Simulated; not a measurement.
Consider Pd in the fcc (Cu type) structure (space group Fm-3m, No. 225; a = 3.945 Å; relaxed with 0.1 eV smearing). Axes: x, y, z lie along the cube axes.

Calculations: PBE (PAW, no SOC), earlier PAW set.

Base values:

The shortest interatomic distance is 2.790 Å and the band gap is zero.

The change: the cell is compressed by 2.50 % along x with no lateral relaxation; the atoms relax in the strained cell.

### Question
What happens to the energy relative to the base?

### Answer
The energy rises by 6.4 meV/atom.

### Question
What does the calculation give for the stress after the change?

### Answer
The stress (xx, yy, zz, yz, xz, xy; compression positive) amounts to (5.5, 4.1, 4.1, 0.0, 0.0, 0.0) GPa.

### Question
How does this affect the shortest interatomic distance?

### Answer
The shortest interatomic distance drops by 0.035 Å to 2.755 Å.

### Question
How does this affect the band gap?

### Answer
The band gap stays zero.

Whether these cells are dynamically stable was not tested. The final runs are not spin-polarised.
